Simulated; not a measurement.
A constructed model of the (110) surface of bcc Nb, a layer of Mg in place of the second plane (bottom of the slab: a bare face, its two planes held)

Computed with PBE (plane waves to 420 eV, PAW).

Set-up: 6 atoms, 11.4 Å thick at the start; mesh 14x14x1; 0.1 eV smearing; dipole correction on; 2 atoms held, the rest relaxed; held to the start's symmetry, so lower structures may exist; no spin, no spin-orbit, no U. It is one candidate, not shown to be the stable structure of the face.

| Property | Result |
|---|---|
| work function of the top face | 4.86 eV |
| energy released by relaxation | 0.38 eV |
| cost | about 3 core-minutes (a rough figure) |
